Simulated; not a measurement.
A structure of Au-slab on Ti-slab (a run towards one local minimum of the spacing) (facing atoms over hollows or bridges; layers strained to one cell) off equilibrium:

```
CELL_PARAMETERS angstrom
      2.87922     0.00000     0.00000
     -1.43961     2.49348     0.00000
      0.00000     0.00000    34.25100
ATOMIC_POSITIONS crystal
  Ti 0.33333 0.66667 0.26277
  Ti 0.66667 0.33333 0.32992
  Ti 0.33333 0.66667 0.39707
  Ti 0.66667 0.33333 0.46422
  Au 0.00000 0.00000 0.52991
  Au 0.66667 0.33333 0.59902
  Au 0.33333 0.66667 0.66813
  Au 0.00000 0.00000 0.73725
```

Method: PBE+D3(BJ) (plane waves to 420 eV, PAW). Scalar-relativistic, without spin–orbit coupling; the runs are not spin-polarised. Its k-point mesh 18×18×1, Fermi–Dirac width 0.05 eV. A dipole correction is on.

Q: What forces act on the atoms (eV/Å, in the order given)?

A: 
| atom | Fx | Fy | Fz |
|---|---|---|---|
| Ti1 | 0.000 | 0.000 | 0.410 |
| Ti2 | 0.000 | 0.000 | -0.560 |
| Ti3 | 0.000 | 0.000 | 0.459 |
| Ti4 | 0.000 | 0.000 | -0.197 |
| Au5 | 0.000 | 0.000 | -0.459 |
| Au6 | 0.000 | 0.000 | 0.205 |
| Au7 | 0.000 | 0.000 | -0.127 |
| Au8 | 0.000 | 0.000 | 0.268 |
